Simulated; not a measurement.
The (10-11) surface of alpha Ga2O3 (a metastable polymorph) in its 1x1 cell (cut with top plane O, bottom plane O), outermost plane spacing 0.38 Å in the ideal cut (in the relaxation 4 Ga–O bonds broke)

Calculation: r2SCAN, at the PBE geometry (plane waves to 500 eV, PAW).

Set-up: 30 atoms, Ga12O18, 12.1 Å thick at the start; mesh 6x6x1; 0.025 eV smearing; dipole correction on; single point; on the structure that PBE left under its start's symmetry; no spin, no spin-orbit, no U.

```
Item                                                                                        Result
-------------------------------------------------------------------  -----------------------------
surface energy (mean of both faces)                                                     1.59 J/m^2
ionisation potential (bulk valence edge below the top vacuum level)                        8.59 eV
electron affinity (the ionisation potential less the bulk band gap)                        5.52 eV
gap of the slab on its k-mesh                                                              2.23 eV
highest filled level below the top vacuum level                                            7.58 eV
cost                                                                 around 5 core-minutes (rough)
```
